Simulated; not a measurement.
Consider KMgF3 in the cubic perovskite structure (space group Pm-3m, No. 221; a = 4.0541 Å). Axes: x, y, z lie along the cube axes.

Computed with PBE/PAW, no spin-orbit coupling.

Perturbation: the cell is scaled by 1.0060 in all directions, atoms relaxed at fixed cell.

Predict the stress tensor and what it implies for the stiffness.

Stress of the strained cell less that of the base (GPa, compression positive):
```
  -1.14    0.00    0.00
   0.00   -1.14    0.00
   0.00    0.00   -1.14
```

Then B = −ΔP/(ΔV/V₀) with ΔV/V₀ = 0.0181 gives secant stiffness values (nonlinear terms included at this strain): B ≈ 63 GPa.

Whether these cells are dynamically stable was not tested.
